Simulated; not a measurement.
Defect: In-vacancy pair (In on one host W site, one W site vacant) in bcc W, neutral cell. The step: direct exchange of In with the vacancy (In-vacancy distance between ideal sites 2.76 Å throughout); the atom moves 2.10 Å along (0.38, 0.38, 0.38) of the unit cell; the moving atom starts with neighbours 2 W at 2.76, W at 2.77, 3 W at 2.90, 2 W at 3.00, W at 3.03, W at 3.07, 3 W at 3.37 Å and ends with 2 W at 2.76, W at 2.77, 3 W at 2.90, 2 W at 3.00, W at 3.03, W at 3.07, 3 W at 3.37 Å. A PBE band (plane-wave PAW, a 2×2×3 k-point mesh shifted by half a step, 36 host sites, 32 SCF runs with any check of the saddle's order, static, no finite-size correction) gives a forward barrier of 0.45 eV. The saddle point's order was not checked, and it lies on a symmetry element of the cell, where a band can be held. Forms of the defect that were not tried may lie lower.

Single points at the band's start and saddle point can refine it. Rough cost of one point, in units of the band's mean SCF on the same machine:

| Level | Cost of one point |
|---|---|
| PBE, a 3×3×5 k-point mesh shifted by half a step | about 4 |
| r2SCAN at 500 eV, a 2×2×3 k-point mesh shifted by half a step | about 2 |

### Question
Which of these move the barrier by more than 0.1 eV, and how far does each move it?

### Answer
Not one does. PBE, a 3×3×5 k-point mesh shifted by half a step: -0.04 eV; r2SCAN at 500 eV, a 2×2×3 k-point mesh shifted by half a step: +0.06 eV. Each functional is compared with PBE at the same k-points.

The program is an electronic-structure code.
